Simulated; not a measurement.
A user runs the unnamed code on SiC (P6_3mc, 16 atoms in the cell) and asks whether the run is sound. The aim is a self-consistent single point with DFT, PBE, plane waves, PAW files.

Cell that was meant: a = 3.0058 Å, b = 3.0058 Å, c = 19.6587 Å, α = 90.00°, β = 90.00°, γ = 120.00°.

Part of the input:

Unnamed-code input:
```yaml
    - { symbol: C, position: [0.000000, 0.000000, 0.093850] }
    - { symbol: C, position: [0.333333, 0.666667, 0.968930] }
    - { symbol: C, position: [0.666667, 0.333333, 0.468930] }
basis:
  ecutwfc: 30
kpoints:
  mp_grid: { grid: [9, 9, 2] }
hamiltonian:
```

Log, with long lists cut:

```
   [... lines left out ...]
Symmetry: 12 space group operations
Space group: P63mc (ITA 186), of the structure as read, at distance tolerance 5.4e-5 Å
k-points: 24 of 162
Initial density: superposition of atomic densities (chi_scale 0.1, normalization cell, long waves kept (reshape's long-wave potential 0.00 eV rms))
Initial wavefunctions: pseudopotential atomic-orbital guess
Eigensolver: davidson
Functional: x = pbe(κ = 0.804, μ = 0.2195149727645171), c = pbe(β = 0.06672455060314922)
SCF iter   1: F=—  HF=-6865.109241 eV  |F-HF|=—  |Δ(HF+E_count)|=         —  Δρ=2.32e-1  dr2=8.48e1  ethr=3.10e-3  ⟨swp⟩=1.0  Hψ=1402  notcnv=0
all-band conjugate gradients solve this SCF's bands
   [... lines left out ...]
WARN: the bands overlap at the fill by count (32 filled at each k-point of a channel) …
SCF 1 converged in 14 iterations: F = -6806.816171 eV  dr2 = 2.50e-8
the forces of this run sum to 3.452e-1 eV/Å along one axis, over √16 times 1.000e-2 eV/Å (the walk's relax.f_tol, or that key's default on a run that moves no …
Free energy (F): -6806.816171 eV
Internal energy: -6806.816171 eV  (E = F + TS)
E sigma→0 (E₀):  -6806.816171 eV
Fermi energy:    16.554344 eV
--- Forces (eV/Å), atoms counted from 1 ---
  atom   1  Si    -0.00000000    -0.00000000     0.46709808
  atom   2  Si    -0.00000000     0.00000000     0.46709808
  atom   3  Si     0.00000000     0.00000000     0.30191109
  atom   4  Si    -0.00000000    -0.00000000     0.30191109
   [... lines left out ...]
--- Stress (GPa, compression-positive) ---
       10.410629       0.000000      -0.000000
       -0.000000      10.410629       0.000000
        0.000000       0.000000       9.503000
  P = ⅓ Tr σ = 10.1081 GPa (101.081 kbar)
  The stress holds no Pulay correction (an occupied level lies too near the plane-wave cutoff): it is that at fixed plane waves, as pw.x and ABINIT print it
```

Question: Is this run sound? If not, what is wrong?

Answer: The run is not sound. The fault is this: a cutoff meant in Ry typed as a bare number, read as eV. A bare number is read in the key's own unit, and eV, Ry (13.6 eV) and Ha (27.2 eV) lie far apart, so the setting ends up far from the one that was meant. To fix it, convert the value to the unit that the key expects. The run converged in 14 iterations without an error; against the sound input the free energy rises by 18.1 eV/atom, the pressure goes from 22.31 to 10.11 GPa, the largest force goes from 0.034 to 0.467 eV/Å and no clean gap remains on the mesh (levels overlap or are partly filled), against 1.86 eV before. The full log also holds (shortened here): “WARN: iter 1: σ=0 fill of 32 bands saw a band overlap (occupied 17.3780 eV > unoccupied 14.3208 eV) — on an unconverged iterate often a transient of an (band_overlap_at_count)”.

The sound input it was made from differs as follows (other fixes are possible):
```diff
-basis:
-  ecutwfc: 30
```

With that input, the run converged in 10 iterations: free energy E − TS (on the zero of these files) -7096.3923 eV; top of the valence band (on the code's own zero) 10.47 eV; gap on the k-point mesh 1.86 eV; pressure 22.31 GPa; largest force (vector length) 0.034 eV/Å (DFT, PBE, plane waves, PAW files).

On the sound input: the starting cell comes from a database of computed structures (which also holds hypothetical and non-ambient phases and stackings), without a prior relaxation at this level. Its lattice was rescaled by a random factor within 2.5 % of one. With a pressure of about 22 GPa the cell is away from its equilibrium volume at this level. The unnamed code's pressure includes its estimate of the finite-basis (Pulay) stress.
